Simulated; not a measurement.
Density of states of Sc (P1, 4 atoms in the cell).

```yaml
crystal:
  lattice:
    - [3.29985, 0.00000, 0.00000]
    - [-1.64993, 2.85775, 0.00000]
    - [0.00000, 0.00000, 10.61729]
  atoms:
    - { symbol: Sc, position: [0.98893, 0.98007, 0.00224] }
    - { symbol: Sc, position: [0.01735, 0.00954, 0.50083] }
    - { symbol: Sc, position: [0.35750, 0.70840, 0.24423] }
    - { symbol: Sc, position: [0.63623, 0.30200, 0.75270] }
```

Computed with PBEsol, PAW files made with PBE (plane waves).

SCF settings: kpoints.mp_grid.grid = 8 8 2; hamiltonian.xc = pbesol; hamiltonian.pseudopotentials = {kind: paw} (the program's default PAW files); scf.occupations.method = cold; scf.occupations.width = 0.136 eV. Keys of the DOS step: output.dos.nscf_kmesh.grid = 12 12 3; output.dos.method = {smearing: {sigma: 0.1}} eV.

The starting cell was generated: these elements placed on a structure prototype, without a prior relaxation; it need not be a known phase or ordering of this composition. Its atoms were displaced at random from the sites of space group no. 194.

Total DOS (both spins), as means of the tabulated values in each energy bin; the zero is the program's Fermi level or highest filled level, and the curve is cut to this window:

```json
[
 {"E (eV)": "-7.88", "states/eV/cell": "0.00"},
 {"E (eV)": "-7.62", "states/eV/cell": "0.00"},
 {"E (eV)": "-7.38", "states/eV/cell": "0.00"},
 {"E (eV)": "-7.12", "states/eV/cell": "0.00"},
 {"E (eV)": "-6.88", "states/eV/cell": "0.00"},
 {"E (eV)": "-6.62", "states/eV/cell": "0.00"},
 {"E (eV)": "-6.38", "states/eV/cell": "0.00"},
 {"E (eV)": "-6.12", "states/eV/cell": "0.00"},
 {"E (eV)": "-5.88", "states/eV/cell": "0.00"},
 {"E (eV)": "-5.62", "states/eV/cell": "0.00"},
 {"E (eV)": "-5.38", "states/eV/cell": "0.00"},
 {"E (eV)": "-5.12", "states/eV/cell": "0.08"},
 {"E (eV)": "-4.88", "states/eV/cell": "0.29"},
 {"E (eV)": "-4.62", "states/eV/cell": "0.37"},
 {"E (eV)": "-4.38", "states/eV/cell": "0.53"},
 {"E (eV)": "-4.12", "states/eV/cell": "0.57"},
 {"E (eV)": "-3.88", "states/eV/cell": "0.76"},
 {"E (eV)": "-3.62", "states/eV/cell": "0.66"},
 {"E (eV)": "-3.38", "states/eV/cell": "1.18"},
 {"E (eV)": "-3.12", "states/eV/cell": "0.80"},
 {"E (eV)": "-2.88", "states/eV/cell": "1.26"},
 {"E (eV)": "-2.62", "states/eV/cell": "1.36"},
 {"E (eV)": "-2.38", "states/eV/cell": "1.66"},
 {"E (eV)": "-2.12", "states/eV/cell": "1.79"},
 {"E (eV)": "-1.88", "states/eV/cell": "2.14"},
 {"E (eV)": "-1.62", "states/eV/cell": "3.89"},
 {"E (eV)": "-1.38", "states/eV/cell": "3.10"},
 {"E (eV)": "-1.12", "states/eV/cell": "3.89"},
 {"E (eV)": "-0.88", "states/eV/cell": "4.17"},
 {"E (eV)": "-0.62", "states/eV/cell": "4.03"},
 {"E (eV)": "-0.38", "states/eV/cell": "7.75"},
 {"E (eV)": "-0.12", "states/eV/cell": "7.89"},
 {"E (eV)": "0.12", "states/eV/cell": "8.15"},
 {"E (eV)": "0.38", "states/eV/cell": "4.40"},
 {"E (eV)": "0.62", "states/eV/cell": "6.45"},
 {"E (eV)": "0.88", "states/eV/cell": "8.47"}
]
```

Around zero the curve holds about 8.2 states/eV/cell.

Keys are those of the program.
